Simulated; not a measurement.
Consider ZnTe in the zinc blende structure (space group F-43m, No. 216; a = 6.179 Å).

Now apply this change: cell and atoms relaxed at a pressure of 4.2 GPa.

Levels (PAW): PBE (420 eV, no spin-orbit coupling); r2SCAN (500 eV, scalar-relativistic without spin-orbit coupling); HSE06 (420 eV, no spin-orbit coupling); PBE+SOC (420 eV, noncollinear with spin-orbit coupling).

One geometry, relaxed with PBE, under each level:

Notes on the quantities. hole mass: degenerate bands, along [100].

The valence-band top lists the three highest levels at Γ (Kramers pairs under SOC), from the VBM.

| level | band gap | lowest conduction level above the VBM at special points | valence-band top at Γ | electron mass | hole mass | pressure |
|---|---|---|---|---|---|---|
| PBE | 1.46 eV | Γ 1.46 eV; L 1.84 eV; X 2.23 eV; K 2.62 eV | 0.00, 0.00, 0.00 eV | 0.095 mₑ (at Γ) | 0.095, 0.42, 0.42 mₑ (at Γ) | 42.0 kbar |
| r2SCAN | 2.04 eV | Γ 2.04 eV; L 2.27 eV; X 2.54 eV; K 2.94 eV | – | 0.12 mₑ (at Γ) | 0.12, 0.42, 0.42 mₑ (at Γ) | 26.9 kbar |
| HSE06 | 2.50 eV | Γ 2.50 eV; L 2.76 eV; X 2.98 eV | – | – | – | – |
| PBE+SOC | 1.18 eV | Γ 1.18 eV; L 1.56 eV; X 1.94 eV; K 2.32 eV | 0.00, 0.00, -0.90 eV | 0.089 mₑ (at Γ) | 0.10, 0.38 mₑ (at Γ) | 42.4 kbar |

Single points use the geometry relaxed with PBE. Their cutoffs differ, which shifts pressures a little. The spin-orbit shifts are approximate. With Te present, leaving out spin-orbit coupling can change the band edges. Load acts through the strain it causes; cell and atoms are relaxed under it. Masses are band curvatures over ±0.01 Å⁻¹ around the edge. No phonon test of stability was made. Tetrahedral semiconductors of this kind turn to denser phases somewhere between about 1 and 50 GPa; those were not computed, so compressed cells here can lie past the real transition.
